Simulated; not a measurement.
**Migration barriers: interstitial H in monoclinic ZrO2 strained by -1.5 % along x and y, z held, charge state +1**

Consider interstitial H in monoclinic ZrO2 strained by -1.5 % along x and y, z held, charge state +1. Computed with PBE, PAW (plane waves to 420 eV).

Cell of 96 host sites held at the strained lattice (strain from the relaxed PBE one, atoms relaxed); the Γ point alone; Fermi-Dirac width 0.01 eV, spin-restricted; finite-size errors left in. Energies are static. The charge state is imposed; whether it is stable for some Fermi level was not computed. Sites that were not tried may lie lower.

Barriers: single points on a 2×2×2 k-point mesh shifted by half a step at the bands' geometries.

| Route | Start site over the lowest site run (eV) | Hop (Å) | Forward barrier (eV) | Backward barrier (eV) | Neighbours at the start | Neighbours at the saddle | Saddle order | Forward, on the band's own sampling (eV) |
|---|---|---|---|---|---|---|---|---|
| one H atom jumps by itself (a rearrangement that moves the defect's centre by under 1 Å) | 0.03 | 0.98 | 0.22 | 0.25 | O at 0.98, O at 2.10, O at 2.16 Å | O at 1.22, O at 1.24; Zr at 2.13 Å | not checked | 0.22 |
| one H atom jumps by itself | 0.03 | 2.09 | 0.32 | 0.35 | O at 0.98, O at 2.11, O at 2.16 Å | O at 1.18, O at 1.26; Zr at 2.12 Å | not checked | 0.32 |
| one H atom jumps by itself | 0.03 | 1.98 | 0.74 | 0.74 | O at 0.98, O at 2.10, O at 2.16 Å | 2 O at 1.27 Å | not checked, on a symmetry element | 0.78 |

Paths come from climbing-image nudged elastic band runs. Of the routes that converged and passed our checks, the lowest saddle point lies 0.25 eV above the lowest of the sites run (one H atom jumps by itself (a rearrangement that moves the defect's centre by under 1 Å)); other sites, such as split forms, and other routes may lie lower. A band can be held on a symmetry element, so unchecked saddle points there may be too high.
